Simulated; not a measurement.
Adsorption energy and surface dipole of O on the 1x1 (111) surface of rock-salt TiN (cut with top plane Ti), one in a 1x1 cell, started at the site 'hollow Ti-Ti-Ti over Ti at depth 2.3 Å', worked from the runs' numbers; total energies count from the potentials' own zero.

Host crystal: rock-salt TiN, a metal or without a clear band gap (PBE).

The numbers are results of PBE (plane waves to 420 eV, PAW), not measurements.

Model: 8-atom slab, 7.2 Å thick at the start under the adsorbate (thin: gaps and levels are the slab's own), 10x10x1 mesh, Fermi-Dirac 0.1 eV, dipole correction, 3 atoms held, the rest relaxed; start symmetry kept, larger cells not searched; no spin, no spin-orbit, no U, no dispersion correction. At the end it is bonded to 3 Ti. In PBE it is, or lies within 0.03 eV of, the lowest of the starts that converged.

| quantity | value |
|---|---|
| slab with the adsorbate | -11729.410 eV |
| clean slab, same cell and mesh | -11159.373 eV |
| reference, ½ O2(g) | -564.968 eV |
| area of the cell | 7.81 Å² |
| change of the step from the bottom to the top vacuum level | 1.091 eV |

What is the adsorption energy against this reference?

E(slab + adsorbate) − E(slab) − E(reference) = -5.07 eV, so in this state the adsorbate is more stable than in the reference, at a coverage of 12.80 a nm².

What dipole does adsorption add to the slab along the outward normal (Helmholtz relation, ε₀ = 0.005526 e/(V·Å))?

p = −ε₀·A·ΔV = -0.047 e·Å = -0.23 D; its negative end points to the vacuum, which raises the vacuum level.
